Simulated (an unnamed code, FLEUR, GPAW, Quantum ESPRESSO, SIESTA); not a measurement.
## One structure in several programs: Co3Sn2S2 (R-3m, 7 atoms in the cell)

Self-consistent single point, at a second geometry (lattice scaled by 0.98). First geometry:

```yaml
crystal:
  lattice:
    - [2.68118, 1.54798, 4.33916]
    - [-2.68118, 1.54798, 4.33916]
    - [0.00000, -3.09596, 4.33916]
  atoms:
    - { symbol: Co, position: [0.50000, 0.00000, 0.00000], spin: 3.0 }
    - { symbol: Co, position: [0.00000, 0.50000, 0.00000], spin: 3.0 }
    - { symbol: Co, position: [0.00000, 0.00000, 0.50000], spin: 3.0 }
    - { symbol: Sn, position: [0.50000, 0.50000, 0.50000] }
    - { symbol: Sn, position: [0.00000, 0.00000, 0.00000] }
    - { symbol: S, position: [0.71954, 0.71954, 0.71954] }
    - { symbol: S, position: [0.28046, 0.28046, 0.28046] }
```
(The spins are starting values, not results.)

Shared settings, as the unnamed code writes them: kpoints.mp_grid.grid = 4 4 4; scf.occupations.method = fermi_dirac; scf.occupations.width = 0.136 eV. Potentials and cutoffs stand in the table.

| code | model | ΔF from the first geometry (meV/atom) | pressure (GPa) | largest force (eV/Å) | cutoff |
|---|---|---|---|---|---|
| unnamed code | LDA (PW92), PAW files made with PBE | -17.0 | 1.44 | 0.533 | default |
| FLEUR | LDA (Vosko-Wilk-Nusair), all-electron FLAPW (FLEUR), scalar-relativistic valence | -12.8 | – | 0.650 | Kmax 4.2 1/bohr |
| SIESTA | LDA PW92, numerical atomic orbitals DZP, PseudoDojo LDA standard norm-conserving potentials (rewritten from UPF to PSML) | -16.3 | 2.04 | 0.788 | grid 300 Ry |
| Quantum ESPRESSO | LDA (PZ), PSlibrary PAW (LDA) pseudopotentials | -12.7 | 1.34 | 0.634 | 55 Ry |
| GPAW | LDA (Perdew-Wang 92), GPAW PAW datasets LDA (gpaw-data 1.0.1) | -15.1 | 1.79 | 0.695 | 800 eV |

For Quantum ESPRESSO (by 1.0 GPa) the energy change implies a higher mean pressure, against the two pressures, than for the other programs: a sign of finite-basis (Pulay) stress.

A dash marks a value that a program does not give, or that is left out as unsure.

Co3Sn2S2 is a ferromagnet at low temperature, but in the unnamed code's run the starting moments vanished and it ended non-magnetic, so its values don't describe the ferromagnet. This is not peculiar to the unnamed code: GPAW's run at the first geometry also ended non-magnetic. The program warned that a starting moment was not kept.

The spread over the programs that give each value: ΔF from the first geometry within 4.3 meV/atom; pressure within 0.70 GPa; largest force within 0.255 eV/Å.

SIESTA uses small atom-centred bases, whose incompleteness enters pressures, forces and empty levels differently from a plane-wave cutoff. FLEUR treats all electrons, but the usual bases taken here (sphere radii, linearisation, local orbitals, empty states) were not tested for convergence, so the values are no reference for the others. The unnamed code's pressure is given at a fixed set of plane waves, as the other plane-wave codes print theirs; with its correction for the finite basis it is 1.52 GPa. The same LDA comes in different parametrisations, which differ slightly. In the force vectors, the unnamed code (by 0.101) and SIESTA (by 0.154) lie more than 0.08 eV/Å from the median of the plane-wave programs.

The starting cell comes from a database of computed structures (which also holds hypothetical and non-ambient phases and stackings), without a prior relaxation at this level. For this run, on top of that: lattice scaled by 0.98.

Keys are those of the unnamed code.
